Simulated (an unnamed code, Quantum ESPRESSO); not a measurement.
**Hf₂S (P6_3/mmc, 6 atoms in the cell) computed with different codes at matched settings**

Self-consistent single point.

```yaml
crystal:
  lattice:
    - [3.32366, 0.00000, 0.00000]
    - [-1.66183, 2.87837, 0.00000]
    - [0.00000, 0.00000, 11.54165]
  atoms:
    - { symbol: Hf, position: [0.66667, 0.33333, 0.89981] }
    - { symbol: Hf, position: [0.33333, 0.66667, 0.10019] }
    - { symbol: Hf, position: [0.33333, 0.66667, 0.39981] }
    - { symbol: Hf, position: [0.66667, 0.33333, 0.60019] }
    - { symbol: S, position: [0.00000, 0.00000, 0.75000] }
    - { symbol: S, position: [0.00000, 0.00000, 0.25000] }
```

Shared settings, as the unnamed code writes them: kpoints.mp_grid.grid = 4 4 1; scf.occupations.method = fermi_dirac; scf.occupations.width = 0.05 eV. Potentials and cutoffs stand in the table.

```
code                                                                               model  pressure (GPa)  largest force (eV/Å)  cutoff
----------------  ----------------------------------------------------------------------  --------------  --------------------  ------
Quantum ESPRESSO  LDA (PW92), PseudoDojo standard norm-conserving (LDA) pseudopotentials           -0.89                 0.324   60 Ry
unnamed                                              LDA (PW92), PAW files made with PBE            0.29                 0.325  420 eV
```

On the unnamed code's run: spin-orbit coupling is off.

The spread over the programs that give each value: pressure within 1.18 GPa; the largest forces nearly agree.

The unnamed code's pressure is given at a fixed set of plane waves, as the other plane-wave codes print theirs; with its correction for the finite basis it is 0.34 GPa.

On the base mesh (8 8 2) the same programs gave: the unnamed code pressure -0.16 GPa, largest force 0.174 eV/Å; Quantum ESPRESSO pressure -1.33 GPa, largest force 0.176 eV/Å.

The values differ from the base mesh's, so the mesh still matters here: the table compares the programs at equal settings.

The starting cell comes from a database of computed structures (which also holds hypothetical and non-ambient phases and stackings), without a prior relaxation at this level. Its lattice was rescaled by a random factor within 2.5 % of one.

Left out of this page: Elk (not drawn, or without a comparable value).

Keys are those of the unnamed code.
